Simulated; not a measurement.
A structure of (Al,Ga)N alloy cell Al5Ga3N8 (wurtzite start) off equilibrium:

```yaml
crystal:
  lattice:
    - [6.32455, 0.00011, -0.00009]
    - [-3.16219, 5.47707, 0.00000]
    - [-0.00015, -0.00009, 10.19361]
  atoms:
    - { symbol: Al, position: [0.16696, 0.33348, 0.99593] }
    - { symbol: Al, position: [0.16717, 0.33358, 0.50264] }
    - { symbol: Al, position: [0.16696, 0.83348, 0.99593] }
    - { symbol: Al, position: [0.16717, 0.83358, 0.50264] }
    - { symbol: Al, position: [0.66639, 0.33319, 0.99529] }
    - { symbol: Ga, position: [0.66609, 0.33304, 0.50303] }
    - { symbol: Al, position: [0.66639, 0.83319, 0.99529] }
    - { symbol: Ga, position: [0.66609, 0.83304, 0.50303] }
    - { symbol: Ga, position: [0.33308, 0.16654, 0.24883] }
    - { symbol: Al, position: [0.33204, 0.16602, 0.75058] }
    - { symbol: Ga, position: [0.33308, 0.66654, 0.24883] }
    - { symbol: Al, position: [0.33204, 0.66602, 0.75058] }
    - { symbol: Ga, position: [0.83350, 0.16675, 0.24755] }
    - { symbol: Al, position: [0.83450, 0.16725, 0.75148] }
    - { symbol: Ga, position: [0.83350, 0.66675, 0.24755] }
    - { symbol: Al, position: [0.83450, 0.66725, 0.75148] }
    - { symbol: N, position: [0.16729, 0.33365, 0.18199] }
    - { symbol: N, position: [0.16657, 0.33328, 0.69038] }
    - { symbol: N, position: [0.16729, 0.83365, 0.18199] }
    - { symbol: N, position: [0.16657, 0.83328, 0.69038] }
    - { symbol: N, position: [0.66620, 0.33310, 0.18175] }
    - { symbol: N, position: [0.66656, 0.33328, 0.69615] }
    - { symbol: N, position: [0.66620, 0.83310, 0.18175] }
    - { symbol: N, position: [0.66656, 0.83328, 0.69615] }
    - { symbol: N, position: [0.32628, 0.16314, 0.44287] }
    - { symbol: N, position: [0.33258, 0.16629, 0.93700] }
    - { symbol: N, position: [0.32628, 0.66314, 0.44287] }
    - { symbol: N, position: [0.33258, 0.66629, 0.93700] }
    - { symbol: N, position: [0.84075, 0.17038, 0.44065] }
    - { symbol: N, position: [0.83404, 0.16702, 0.93788] }
    - { symbol: N, position: [0.84075, 0.67038, 0.44065] }
    - { symbol: N, position: [0.83404, 0.66702, 0.93788] }
```

Computed with PBE (plane waves to 420 eV, PAW). No spin–orbit coupling. Its k-point mesh 4×4×2, Fermi–Dirac width 0.01 eV.

Q: What forces act on the atoms (eV/Å, in the order given), and what is the pressure?

A: 
```csv
atom,Fx,Fy,Fz
Al1,0.001,0.001,-0.125
Al2,-0.018,-0.010,-0.042
Al3,0.001,0.001,-0.125
Al4,-0.018,-0.010,-0.042
Al5,-0.004,-0.002,-0.129
Ga6,0.060,0.035,-0.039
Al7,-0.004,-0.002,-0.129
Ga8,0.060,0.035,-0.039
Ga9,-0.013,-0.007,-0.088
Al10,0.001,0.000,-0.100
Ga11,-0.013,-0.007,-0.088
Al12,0.001,0.000,-0.100
Ga13,0.024,0.014,-0.069
Al14,-0.002,-0.001,-0.068
Ga15,0.024,0.014,-0.069
Al16,-0.002,-0.001,-0.068
N17,0.005,0.003,0.084
N18,-0.004,-0.002,0.037
N19,0.005,0.003,0.084
N20,-0.004,-0.002,0.037
N21,-0.021,-0.012,0.150
N22,0.010,0.006,0.069
N23,-0.021,-0.012,0.150
N24,0.010,0.006,0.069
N25,-0.042,-0.024,0.061
N26,0.008,0.005,0.114
N27,-0.042,-0.024,0.061
N28,0.008,0.005,0.114
N29,0.000,0.000,0.052
N30,-0.006,-0.003,0.092
N31,0.000,0.000,0.052
N32,-0.006,-0.003,0.092
```

Pressure: 0.44 GPa.
